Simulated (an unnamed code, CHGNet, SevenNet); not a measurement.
How the lattice constant a of GaSe (R3m, No. 160, 4 atoms in the cell; start mp-11342; a measured phase of this formula has another space group) moves with the method

No measured value is used here.

```json
[
 {"level (code)": "CHGNet 0.3.0", "value (Å)": "3.827"},
 {"level (code)": "SevenNet-0", "value (Å)": "3.821"},
 {"level (code)": "LDA (unnamed code)", "value (Å)": "(withheld)"},
 {"level (code)": "PBE (unnamed code)", "value (Å)": "3.815"},
 {"level (code)": "PBE-D3(BJ) (unnamed code)", "value (Å)": "3.772"}
]
```

### Question
Complete the blanks.

### Answer

- LDA (unnamed code), value (Å): 3.714

CHGNet 0.3.0, SevenNet-0, PBE, PBE-D3(BJ): the relaxation could not lower the start's symmetry, so the cell can be a saddle point above a distorted one. The unnamed code's density-functional and Hartree–Fock values are scalar-relativistic unless marked +SOC, with PAW data made under PBE.

Machine-learned potentials (CHGNet 0.3.0, SevenNet-0) are trained on DFT data: a solid inside that data is no test of them.

A start named mp-… is a Materials Project structure, which need not be a measured phase.
